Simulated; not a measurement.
A geometry from early in the relaxation of Si on the (0001) surface of wurtzite GaN (2x2 N adatom at H3; a constructed slab, bottom: 3 H on 4 bottom sites), one in a cell of 36 Å², started at the site 'over Ga at depth 1.1 Å #2'.

Host crystal: wurtzite GaN, with a band gap (PBE, scalar-relativistic without spin-orbit coupling).

```yaml
crystal:
  lattice:
    - [6.43695, 0.00000, 0.00000]
    - [-3.21848, 5.57456, 0.00000]
    - [0.00000, 0.00000, 32.50000]
  atoms:
    - { symbol: N, position: [0.33363, 0.16637, 0.33318] }
    - { symbol: N, position: [0.83274, 0.16638, 0.33321] }
    - { symbol: N, position: [0.33362, 0.66726, 0.33321] }
    - { symbol: N, position: [0.83335, 0.66665, 0.33094] }
    - { symbol: Ga, position: [0.16669, 0.33331, 0.35248] }
    - { symbol: Ga, position: [0.67403, 0.34816, 0.35132] }
    - { symbol: Ga, position: [0.15184, 0.82597, 0.35132] }
    - { symbol: Ga, position: [0.67410, 0.82590, 0.35124] }
    - { symbol: N, position: [0.16667, 0.33333, 0.41225] }
    - { symbol: N, position: [0.66667, 0.33333, 0.41225] }
    - { symbol: N, position: [0.16667, 0.83333, 0.41225] }
    - { symbol: N, position: [0.66667, 0.83333, 0.41225] }
    - { symbol: Ga, position: [0.33333, 0.16667, 0.43214] }
    - { symbol: Ga, position: [0.83333, 0.16667, 0.43214] }
    - { symbol: Ga, position: [0.33333, 0.66667, 0.43214] }
    - { symbol: Ga, position: [0.83333, 0.66667, 0.43214] }
    - { symbol: N, position: [0.33312, 0.16688, 0.49233] }
    - { symbol: N, position: [0.83456, 0.16848, 0.49280] }
    - { symbol: N, position: [0.33152, 0.66544, 0.49280] }
    - { symbol: N, position: [0.83413, 0.66587, 0.49286] }
    - { symbol: Ga, position: [0.16833, 0.33167, 0.51330] }
    - { symbol: Ga, position: [0.66339, 0.33175, 0.51312] }
    - { symbol: Ga, position: [0.16825, 0.83661, 0.51312] }
    - { symbol: Ga, position: [0.66669, 0.83331, 0.51197] }
    - { symbol: N, position: [0.16996, 0.33004, 0.57403] }
    - { symbol: N, position: [0.65995, 0.32997, 0.57393] }
    - { symbol: N, position: [0.17003, 0.84005, 0.57393] }
    - { symbol: N, position: [0.66659, 0.83341, 0.57190] }
    - { symbol: Ga, position: [0.33334, 0.16666, 0.59999] }
    - { symbol: Ga, position: [0.83435, 0.16897, 0.59168] }
    - { symbol: Ga, position: [0.33103, 0.66564, 0.59168] }
    - { symbol: Ga, position: [0.83445, 0.66555, 0.59162] }
    - { symbol: N, position: [0.33330, 0.16670, 0.66634] }
    - { symbol: N, position: [0.83112, 0.16239, 0.65147] }
    - { symbol: N, position: [0.33761, 0.66888, 0.65147] }
    - { symbol: N, position: [0.83120, 0.66880, 0.65142] }
    - { symbol: Ga, position: [0.14780, 0.35219, 0.67976] }
    - { symbol: Ga, position: [0.70423, 0.35218, 0.67976] }
    - { symbol: Ga, position: [0.14782, 0.79576, 0.67976] }
    - { symbol: Ga, position: [0.66668, 0.83332, 0.66007] }
    - { symbol: H, position: [0.33200, 0.16800, 0.30162] }
    - { symbol: H, position: [0.83602, 0.16807, 0.30164] }
    - { symbol: H, position: [0.33193, 0.66398, 0.30164] }
    - { symbol: N, position: [0.99993, 0.50007, 0.71480] }
    - { symbol: Si, position: [0.70423, 0.35218, 0.75357] }
```

Set-up: 45 atoms, 13.4 Å thick at the start with caps and adatoms under the adsorbate (thin: gaps and levels are the slab's own); mesh 4x4x1; 0.01 eV smearing; dipole correction on; one frame; no symmetry held; spin-polarised, no spin-orbit, no U, no dispersion correction.

### Question
Which of the free atoms feel forces over three tenths of the largest with PBE, and what are they? Held atoms (counted from 1): 1, 2, 3, 4, 5, 6, 7, 8, 9, 10, 11, 12, 13, 14, 15, 16, 17, 18, 19, 20, 41, 42, 43.

### Answer


```csv
atom,Fx (eV/Å),Fy,Fz
Ga38,-1.54,-0.89,-1.25
Si45,1.52,0.88,-0.12
N44,-0.33,-0.19,1.70
Ga37,0.93,-0.47,-0.49
Ga39,0.05,1.04,-0.49
N35,-0.48,-0.27,0.46
N33,-0.46,-0.27,-0.47
Ga40,0.01,0.00,0.59
```
